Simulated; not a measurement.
# A computed series for BN: response to strain

The reference is BN in the zinc blende structure (space group F-43m, No. 216).

```xyz
2
Lattice="0.0000 1.8124 1.8124 1.8124 0.0000 1.8124 1.8124 1.8124 0.0000" Properties=species:S:1:pos:R:3 pbc="T T T"
N      2.7185     2.7185     2.7185
B      0.0000     0.0000     0.0000
```

Cartesian axes are those of the cell as printed.

Strains are applied to the cell and any free atomic positions relax; under biaxial strain the out-of-plane vector relaxes too.

All numbers come from DFT with PBE, PAW potentials and a 420 eV plane-wave cutoff, without spin-orbit coupling.

```tsv
biaxial strain, plane normal [001], relaxed out of plane (%)	band gap (eV)
0	4.46
0.52	?
1.56	4.05
3.49	3.60
```

Question: Fit E_g = E₀ + Dε (ε in %) to the rows shown and predict the withheld row.

Answer: Least squares on the printed values gives E₀ = 4.45 eV, D = -246 meV per % of strain (largest residual 0.02 eV); this predicts 4.32 eV, and the run gives 4.32 eV, in agreement.

Stability against distortions was not tested.
